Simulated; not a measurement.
```
CELL_PARAMETERS angstrom
      4.07765     0.00000     0.00000
      0.00000     5.75065     0.00000
      0.00000     0.00000    30.49732
ATOMIC_POSITIONS crystal
  Ge 0.00000 0.00363 0.00606
  Ge 0.50000 0.24551 0.99906
  Ge 0.50000 0.47728 0.06791
  Ge 0.00000 0.72543 0.06869
  Ge 0.00000 0.98088 0.13501
  Ge 0.50000 0.23040 0.13496
  Ge 0.50000 0.47980 0.20178
  Ge 0.00000 0.72955 0.20178
  Ge 0.00000 0.98088 0.26855
  Ge 0.50000 0.23040 0.26859
  Ge 0.50000 0.47728 0.33565
  Ge 0.00000 0.72543 0.33487
  Ge 0.00000 0.00363 0.39750
  Ge 0.50000 0.24551 0.40450
  Zn 0.50000 0.48157 0.47025
  Te 0.00000 0.76915 0.47454
  Zn 0.00000 0.01005 0.54990
  Te 0.50000 0.28643 0.54982
  Zn 0.50000 0.50666 0.62598
  Te 0.00000 0.78337 0.62572
  Zn 0.00000 0.00678 0.70178
  Te 0.50000 0.28313 0.70178
  Zn 0.50000 0.50666 0.77758
  Te 0.00000 0.78337 0.77784
  Zn 0.00000 0.01005 0.85366
  Te 0.50000 0.28643 0.85374
  Zn 0.50000 0.48157 0.93331
  Te 0.00000 0.76915 0.92902
```

These are PBE (plane waves to 420 eV, PAW) values and carry that method's errors. No spin–orbit coupling; with elements this heavy it can move edges by tenths of an eV. Its k-point mesh 8×6×1, Fermi–Dirac width 0.01 eV.

This cell holds two materials in layers. Name them, and give its gap.

A (110) superlattice of 7 layers of Ge and 7 of ZnTe (Ge in the diamond structure, ZnTe in zinc blende), in-plane lattice that of Ge; the cell holds Ge14Zn7Te7; the substrate's cell, relaxed on its own mesh, departs from cubic by 0.3 %.
- PBE gap of the superlattice over the mesh and listed points off it = 0.06 eV
